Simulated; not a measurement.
**PBE-D3(BJ) against PBEsol-D3(BJ): ZrS2, biaxial strain +2.31 %, plane normal [001], relaxed out of plane**

The reference is ZrS2 in the CdI2 type structure (space group P-3m1, No. 164; a = 3.635 Å, c = 5.720 Å; layered, stacked along the Cartesian z axis). Axes: x lies along a and z along c of the hexagonal cell.

(Cell as relaxed with PBE-D3(BJ).)

Levels (PAW): PBE-D3(BJ) (420 eV, spin-orbit coupling left out); PBEsol-D3(BJ) (420 eV, spin-orbit coupling left out).

Each level relaxes its own structure.

| base | PBE-D3(BJ) | PBEsol-D3(BJ) |
|---|---|---|
| volume per atom | 21.81 Å³ | 20.47 Å³ |
| lattice parameter a | 3.635 Å | 3.578 Å |
| band gap | 0.66 eV | 0.29 eV |

One thing is altered: tensile biaxial strain of 2.31 % in the plane normal to [001], as in epitaxy on a mismatched substrate; the out-of-plane cell vector and the atoms relax.

```json
[
 {"quantity": "band gap", "PBE-D3(BJ)": "0.79 eV", "PBEsol-D3(BJ)": "(withheld)"},
 {"quantity": "ratio −ε⊥/ε∥", "PBE-D3(BJ)": "0.42", "PBEsol-D3(BJ)": "(withheld)"},
 {"quantity": "smallest direct gap", "PBE-D3(BJ)": "1.27 eV", "PBEsol-D3(BJ)": "(withheld)"},
 {"quantity": "valence-band top at Γ (three highest levels, from the VBM)", "PBE-D3(BJ)": "0.00, -0.41, -0.41 eV", "PBEsol-D3(BJ)": "(withheld)"},
 {"quantity": "gap character", "PBE-D3(BJ)": "indirect, Γ → L", "PBEsol-D3(BJ)": "(withheld)"}
]
```

### Question
Predict the PBEsol-D3(BJ) column.

### Answer

- band gap, PBEsol-D3(BJ): 0.47 eV
- ratio −ε⊥/ε∥, PBEsol-D3(BJ): 0.39
- smallest direct gap, PBEsol-D3(BJ): 1.09 eV
- valence-band top at Γ (three highest levels, from the VBM), PBEsol-D3(BJ): 0.00, -0.51, -0.51 eV
- gap character, PBEsol-D3(BJ): indirect, Γ → L

PBE-D3(BJ)'s band gap lies 0.32 eV above PBEsol-D3(BJ)'s; PBE-D3(BJ)'s ratio −ε⊥/ε∥ lies 0.03 above PBEsol-D3(BJ)'s; PBE-D3(BJ)'s smallest direct gap lies 0.18 eV above PBEsol-D3(BJ)'s; the two agree on the gap character. Neither level is exact; PBEsol-D3(BJ) is the comparison here, not a measurement.

No phonon test of stability was made. The zero or small gap of ZrS2 can change with the level of theory.
